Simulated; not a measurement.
Take InP in the zinc blende structure (space group F-43m, No. 216; a = 5.960 Å) as the base. Axes: x, y, z lie along the cube axes.

Method: PBE (plane waves to 420 eV, PAW, scalar-relativistic without spin-orbit coupling).

Modification: a pure shear with ε_xy = ε_yx = 0.0057, atoms relaxed at fixed cell.

Predict the stress tensor and what it implies for the stiffness.

Stress of the strained cell less that of the base (GPa, compression positive):
```
   0.00   -0.47    0.00
  -0.47    0.00    0.00
   0.00    0.00    0.00
```

Then −Δσ/γ with γ = 2ε = 0.0114 gives relaxed-ion elastic constants: C66 ≈ 41 GPa.

No phonon test of stability was made.

The program is a quantum-chemistry and plane-wave code.
